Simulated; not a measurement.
Cell and atoms of amorphous C60B6: The frame is taken from the quench, at a set temperature of 300 K (mean kinetic temperature of the stretch 477 K), run with the CHGNet potential and a short-range wall. The volume is set by the preparation, not predicted. It is a model cell: composition and starting density were chosen by hand, and all elements were melted together. Levels lie close to the Fermi energy in this frame, and no moments were tried. The stretch lasted under a few ps.

```yaml
crystal:
  lattice:
    - [8.14497, 0.00000, 0.00000]
    - [0.00000, 8.14497, 0.00000]
    - [0.00000, 0.00000, 8.14497]
  atoms:
    - { symbol: C, position: [0.82383, 0.25272, 0.71588] }
    - { symbol: C, position: [0.76286, 0.54838, 0.61937] }
    - { symbol: C, position: [0.25250, 0.69861, 0.90845] }
    - { symbol: C, position: [0.23841, 0.79505, 0.54256] }
    - { symbol: C, position: [0.07836, 0.53227, 0.25625] }
    - { symbol: C, position: [0.74455, 0.90638, 0.33560] }
    - { symbol: C, position: [0.35518, 0.78184, 0.02068] }
    - { symbol: C, position: [0.76914, 0.42529, 0.74274] }
    - { symbol: C, position: [0.57087, 0.85264, 0.41760] }
    - { symbol: C, position: [0.61212, 0.90601, 0.86160] }
    - { symbol: C, position: [0.40997, 0.40268, 0.38610] }
    - { symbol: C, position: [0.31745, 0.41641, 0.95385] }
    - { symbol: C, position: [0.89157, 0.50398, 0.16744] }
    - { symbol: C, position: [0.29879, 0.35013, 0.63101] }
    - { symbol: C, position: [0.88922, 0.22838, 0.55256] }
    - { symbol: C, position: [0.27755, 0.51643, 0.67372] }
    - { symbol: C, position: [0.60389, 0.83620, 0.59538] }
    - { symbol: C, position: [0.88856, 0.82266, 0.31627] }
    - { symbol: C, position: [0.27773, 0.91751, 0.41023] }
    - { symbol: C, position: [0.25500, 0.08937, 0.00193] }
    - { symbol: C, position: [0.98493, 0.83701, 0.90329] }
    - { symbol: C, position: [0.29481, 0.31264, 0.46879] }
    - { symbol: C, position: [0.05377, 0.00115, 0.67565] }
    - { symbol: C, position: [0.17220, 0.23537, 0.36641] }
    - { symbol: C, position: [0.83213, 0.15132, 0.17333] }
    - { symbol: C, position: [0.60107, 0.01456, 0.01320] }
    - { symbol: C, position: [0.74949, 0.44770, 0.92055] }
    - { symbol: C, position: [0.53105, 0.11660, 0.28899] }
    - { symbol: C, position: [0.32210, 0.94162, 0.09562] }
    - { symbol: C, position: [0.83522, 0.13628, 0.84469] }
    - { symbol: C, position: [0.38214, 0.57570, 0.39477] }
    - { symbol: C, position: [0.14294, 0.85176, 0.67842] }
    - { symbol: C, position: [0.85088, 0.72686, 0.93452] }
    - { symbol: C, position: [0.29382, 0.54077, 0.84142] }
    - { symbol: C, position: [0.29704, 0.63898, 0.53731] }
    - { symbol: C, position: [0.98862, 0.05612, 0.14637] }
    - { symbol: C, position: [0.31777, 0.23848, 0.90448] }
    - { symbol: C, position: [0.68560, 0.69995, 0.67628] }
    - { symbol: C, position: [0.08633, 0.07430, 0.99814] }
    - { symbol: C, position: [0.44766, 0.01056, 0.43112] }
    - { symbol: C, position: [0.67071, 0.32341, 0.01451] }
    - { symbol: C, position: [0.89431, 0.33070, 0.23941] }
    - { symbol: C, position: [0.97736, 0.01805, 0.85111] }
    - { symbol: C, position: [0.07799, 0.35094, 0.27572] }
    - { symbol: C, position: [0.83779, 0.56477, 0.00438] }
    - { symbol: C, position: [0.57483, 0.37655, 0.14645] }
    - { symbol: C, position: [0.21569, 0.86263, 0.23730] }
    - { symbol: C, position: [0.51593, 0.29639, 0.27929] }
    - { symbol: C, position: [0.00952, 0.09503, 0.53282] }
    - { symbol: C, position: [0.73606, 0.15347, 0.99766] }
    - { symbol: C, position: [0.12478, 0.77205, 0.82477] }
    - { symbol: C, position: [0.48983, 0.01396, 0.13298] }
    - { symbol: C, position: [0.82815, 0.50628, 0.46933] }
    - { symbol: C, position: [0.72291, 0.06434, 0.28912] }
    - { symbol: C, position: [0.03330, 0.91734, 0.24650] }
    - { symbol: C, position: [0.54253, 0.94764, 0.70910] }
    - { symbol: C, position: [0.70509, 0.77210, 0.84224] }
    - { symbol: C, position: [0.42361, 0.66930, 0.13977] }
    - { symbol: C, position: [0.33988, 0.21925, 0.73217] }
    - { symbol: C, position: [0.85194, 0.34762, 0.42641] }
    - { symbol: B, position: [0.50706, 0.71471, 0.30598] }
    - { symbol: B, position: [0.12787, 0.04962, 0.38343] }
    - { symbol: B, position: [0.41962, 0.06303, 0.62409] }
    - { symbol: B, position: [0.41691, 0.47862, 0.09796] }
    - { symbol: B, position: [0.24441, 0.65497, 0.24898] }
    - { symbol: B, position: [0.91209, 0.63516, 0.33352] }
```

Calculation: PBE, scalar-relativistic without spin-orbit coupling (plane waves to 420 eV, PAW). Sampling: one k-point at (1/4, 1/4, 1/4); Fermi-Dirac width 0.05 eV; no spin polarisation. One k-point is coarse where levels lie close to the Fermi energy, as here: forces can move by some tenths of an eV/Å on a denser mesh.

Problem. What static pressure (without the ions' kinetic part) does the frame have on this sampling and cutoff?

Solution. 4.30 GPa

Problem. List the forces that the calculation returns.

Solution. 
| atom | Fx | Fy | Fz |
|---|---|---|---|
| C1 | 0.10 | 1.52 | -0.78 |
| C2 | -0.74 | 0.41 | 3.36 |
| C3 | 2.62 | 0.02 | 0.20 |
| C4 | 0.04 | 1.70 | 0.52 |
| C5 | 0.43 | 0.70 | -0.62 |
| C6 | -2.32 | 0.87 | 1.46 |
| C7 | -1.72 | -2.61 | -1.87 |
| C8 | -0.30 | -1.86 | 1.48 |
| C9 | 2.10 | 1.33 | 0.73 |
| C10 | -1.83 | 2.66 | 2.32 |
| C11 | 1.64 | -1.30 | -3.05 |
| C12 | 0.16 | -3.43 | 0.60 |
| C13 | 1.12 | 2.48 | -0.62 |
| C14 | -0.30 | 0.98 | 2.06 |
| C15 | 0.50 | -1.25 | -0.48 |
| C16 | 0.56 | -0.20 | -1.61 |
| C17 | 0.86 | -3.70 | -0.55 |
| C18 | 2.97 | -1.12 | -0.72 |
| C19 | -1.27 | 2.96 | -0.41 |
| C20 | -0.43 | 0.61 | -0.62 |
| C21 | -2.45 | -0.57 | 0.30 |
| C22 | -1.61 | -1.00 | -2.40 |
| C23 | -1.47 | 1.32 | -0.33 |
| C24 | 0.62 | 0.54 | -1.36 |
| C25 | 1.92 | -0.11 | -0.18 |
| C26 | 1.77 | 0.23 | -2.80 |
| C27 | -1.45 | -0.69 | -2.11 |
| C28 | 0.38 | -1.92 | 0.94 |
| C29 | 1.39 | 1.66 | 1.28 |
| C30 | 0.82 | -0.24 | 0.32 |
| C31 | 1.51 | 1.99 | 1.23 |
| C32 | 0.80 | 0.74 | -2.92 |
| C33 | 0.81 | 0.40 | 0.85 |
| C34 | -0.57 | 0.34 | 0.62 |
| C35 | -0.07 | -2.58 | 1.75 |
| C36 | 0.48 | -1.57 | 0.35 |
| C37 | 0.34 | 0.17 | -1.05 |
| C38 | 0.84 | 2.00 | -0.32 |
| C39 | -1.60 | 1.04 | 0.22 |
| C40 | 0.11 | -1.05 | -1.19 |
| C41 | 0.36 | -0.45 | -0.21 |
| C42 | 1.18 | -1.45 | 1.33 |
| C43 | -1.12 | 0.65 | -2.64 |
| C44 | 0.44 | 0.61 | 1.04 |
| C45 | 0.83 | 0.64 | 1.84 |
| C46 | -0.67 | 0.60 | -2.12 |
| C47 | -0.78 | -1.64 | 0.95 |
| C48 | -2.05 | 1.20 | 1.48 |
| C49 | -0.49 | -1.26 | 2.41 |
| C50 | -1.37 | 0.26 | 0.93 |
| C51 | -0.35 | 1.42 | 1.06 |
| C52 | 0.30 | 1.05 | 0.65 |
| C53 | 0.03 | 3.23 | -2.15 |
| C54 | -1.36 | 1.45 | 0.02 |
| C55 | -1.50 | 0.44 | -0.43 |
| C56 | -1.23 | 0.76 | -1.52 |
| C57 | 1.12 | -2.41 | -0.14 |
| C58 | 1.29 | -0.26 | -0.90 |
| C59 | -0.25 | -2.50 | -0.08 |
| C60 | 0.50 | -2.05 | -0.20 |
| B61 | -2.52 | -2.11 | 0.31 |
| B62 | -0.60 | 0.89 | 2.08 |
| B63 | 1.54 | 0.65 | 2.02 |
| B64 | 1.98 | 1.71 | -0.04 |
| B65 | -1.18 | -0.03 | -0.80 |
| B66 | -0.92 | -2.84 | 0.48 |
(forces in eV/Å)
